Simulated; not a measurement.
Sn_Mg+V_O (rock-salt MgO host)

Calculation: PBE, PAW (plane waves to 420 eV). Cell: 64 sites, 2×2×2 repeats of a cell of 8 atoms; final energies on a 2×2×2 shifted mesh. Sites at the start: the Mg site; O 2.13 Å away. Energies of charged states are corrected for periodic images (point charge plus alignment at distant sites). Dielectric constants: PBE linear response of the host. Host gap at this level: 4.46 eV. A cell of this size leaves errors of a few tenths of an eV. The semilocal functional narrows the gap, so deep levels can fall outside it. Spin–orbit coupling is left out, which can matter for states on Sn. Each state is the lowest found from its start.

Formation energies E_f are given with the Fermi level at the valence-band maximum. Chemical conditions: Mg-rich (Δμ(Mg) = 0.00 eV, Δμ(O) = -5.37 eV, Δμ(Sn) = -0.62 eV, bounded by Mg2Sn (Fm-3m); only phases computed here count, gases as isolated molecules at 0 K); O-rich (Δμ(Mg) = -5.37 eV, Δμ(O) = 0.00 eV, Δμ(Sn) = -4.88 eV, bounded by SnO2 (Pnnm); only phases computed here count, gases as isolated molecules at 0 K). Reference phases: Mg: hcp Mg, O: O2 molecule in a box, Sn: beta tin.

The name describes the start; the neighbours show where the atoms ended.

Charges with a result: +2, +1, 0, −1. Others weren't obtained, and one of them could lie lower, also by skipping a charge.

```
charge         moment (μB)  point group  largest move off a lattice site (Å)  neighbours of the last Sn atom of the defect at the end (Å)  image correction with alignment (eV)  E_f, Mg-rich (eV)  E_f, O-rich (eV)
------  ------------------  -----------  -----------------------------------  -----------------------------------------------------------  ------------------------------------  -----------------  ----------------
+2      not spin-polarised          C4v                                 0.26                       O 2.18, O 2.18, O 2.18, O 2.18, O 2.23                                  1.22               0.36              4.62
+1†                    1.0            –                                 0.23                       O 2.25, O 2.25, O 2.25, O 2.25, O 2.37                                  0.42                  –                 –
0†      not spin-polarised            –                                 0.23                       O 2.31, O 2.31, O 2.31, O 2.31, O 2.57                                  0.00                  –                 –
−1*                    1.0          C2v                                 0.44                               O 2.35, O 2.35, O 2.42, O 2.42                                     –                  –                 –
```

* At this level the carrier isn't localised at the defect: at charge −1 electrons occupy the conduction band. Such a state is shallow or no state of the defect, and this cell gives it no level.

† Not settled in this cell, so no formation energy or level is given: charge +1: carriers not clearly localised; charge 0: carriers not clearly localised.

Point groups are those of the whole cell at tolerances of 0.03 and 0.1 Å ("near" where only the looser one holds); none is given for unsettled states.

Flagged in the runs: a strain field that reaches the edge of the cell.

All states together cost very roughly 40 core-minutes.
